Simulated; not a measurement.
# ZnS (model structure, started from the beta GaS type, P6₃/mmc, No. 194, 8 atoms in the cell): properties by level of theory

```tsv
level (code)	lattice parameter a (Å)	lattice parameter c (Å)	enthalpy of formation (eV/atom)
PBE	3.922	___	-0.684
PBEsol	___	14.475	-0.662
PBE-D3(BJ)	3.876	13.383	___
```

### Question
Some entries are withheld; supply them.

### Answer

- PBE, lattice parameter c (Å): 15.443
- PBEsol, lattice parameter a (Å): 3.856
- PBE-D3(BJ), enthalpy of formation (eV/atom): -0.638

The program's density-functional and Hartree–Fock values are scalar-relativistic unless marked +SOC, with PAW data made under PBE.

Static lattice: no zero-point or thermal effects.

A model structure was made by putting elements into a prototype or built by hand; it is no filed structure, need not be a known phase, and can be a saddle point held by its symmetry.
